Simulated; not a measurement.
Consider this model of amorphous Nb$_{20}$O$_{40}$.

```xyz
60
Lattice="9.9690 0.0000 0.0000 0.0000 9.9690 0.0000 0.0000 0.0000 9.9690" Properties=species:S:1:pos:R:3 pbc="T T T"
Nb     6.6444     6.6440     4.6117
Nb     4.7743     1.8050     7.2626
Nb     6.5327     8.8335     8.6602
Nb     4.5782     8.9006     1.0509
Nb     0.4310     5.2988     2.5914
Nb     5.8008     2.9877     5.1397
Nb     0.7128     2.5973     0.1348
Nb     3.7305     8.9912     7.9569
Nb     0.1528     4.1793     7.9041
Nb     7.1784     6.9900     0.9600
Nb     3.1828     7.3057     4.4460
Nb     0.1638     0.4987     3.5564
Nb     1.9402     2.1749     6.3980
Nb     8.2598     1.0753     6.3450
Nb     6.9819     3.6481     9.0878
Nb     1.7981     9.1565     0.6688
Nb     6.8266     1.7203     2.4472
Nb     8.7405     5.4796     5.8355
Nb     4.5496     6.6870     9.5746
Nb     1.8946     6.7080     7.9151
O      1.8203     6.3487     3.4285
O      6.0685     0.1422     2.0295
O      7.0831     1.5780     4.6241
O      5.0998     0.0339     9.3606
O      1.0798     3.7375     1.6631
O      1.4471     1.4482     4.5113
O      5.4775     2.8460     3.1844
O      0.7948     9.0871     2.4291
O      3.8513     8.5641     3.3946
O      2.8763     0.8041     7.4679
O      6.8881     2.3573     7.0007
O      7.8101     7.2145     6.0298
O      1.6775     2.8552     8.4401
O      9.8219     2.1037     6.6055
O      8.1403     4.6828     7.5455
O      5.2494     6.9467     1.5014
O      5.2856     7.5262     7.8848
O      6.8258     4.6962     5.1322
O      3.8057     2.7506     5.7184
O      8.8769     1.5347     2.5975
O      8.0683     9.9032     7.7435
O      6.9167     2.6189     0.7704
O      7.2862     7.2643     3.0207
O      0.7131     5.6396     9.0610
O      8.0733     8.0391     9.6677
O      0.6584     0.7508     0.0924
O      9.1310     6.0675     1.5560
O      1.6742     8.5136     8.7093
O      9.0649     9.8395     4.9552
O      3.0638     0.3503     1.3494
O      2.9342     7.5041     0.7805
O      4.6643     6.2402     4.7595
O      5.2245     3.1823     8.6126
O      2.8119     7.9015     6.2727
O      3.3156     5.5949     8.3137
O      0.6473     5.9228     6.5156
O      6.6116     5.3184     9.8661
O      5.3724     9.8973     6.9177
O      8.9869     3.0837     9.3056
O      9.4681     4.7803     4.1068
```

All values below come from PBE, scalar-relativistic without spin-orbit coupling (plane waves to 420 eV, PAW). The usual formal charges leave 20 electrons over, so the level spacing at the Fermi energy parts defect or band states and needn't be the band gap.

The cell was made by melting and quenching with the CHGNet potential and then relaxed with DFT. O atoms were pushed apart under 1.9 Å during the dynamics, to hinder bonds among them. The hot cell started wider than the set density and was brought back towards it in steps. It is the lowest in DFT energy of 2 quenches. It is a model cell: composition and starting density were chosen by hand, and all elements were melted together. No dispersion term was used. Its density started from a set value of 4.19 and ended at 4.19 g/cm³. The simulated quench (nominally 170 K/ps over its main leg) is rapid and tends to freeze in more defects than a deposited or slowly cooled glass has. One small periodic cell is one sample of the glass; other quenches scatter about these values. The volume was held where the preparation left it, at a PBE pressure of -2.1 GPa (tension). Stress components on the final sampling reach 2.8 GPa. On a 2×2×2 Γ-centred mesh force components of up to 0.29 eV/Å stay, since the relaxation ran on the zone centre alone.

Neighbours within Nb-Nb 3.12 Å, Nb-O 2.62 Å, O-O 1.58 Å count as bonded. Two cations that share two anions don't count as bonded, nor two that share one unless they lie closer than Nb-Nb 3.04 Å.

Problem. Give the coordination numbers, mean bond lengths and angles.

Solution. 
```yaml
Mean coordination of Nb by anions: 4.95 (5 with 4, 11 with 5, 4 with 6); 4 close contacts or bonds to cations besides
Mean coordination of O: 2.48 (22 with 2, 17 with 3, 1 with 4)
Mean Nb-O bond: 2.039 Å (spread 0.150 Å, 99 counted)
Mean Nb-Nb close contact: 2.963 Å (spread 0.031 Å, 2 counted)
Bond angle at Nb: mean 104.8°, spread 26.7°
Bond angle at O: mean 115.4°, spread 27.9°
```

Problem. List the pairs of like atoms that count as bonded by the rules above.

Solution. Nb3-Nb10 (2.99 Å), Nb8-Nb19 (2.93 Å).
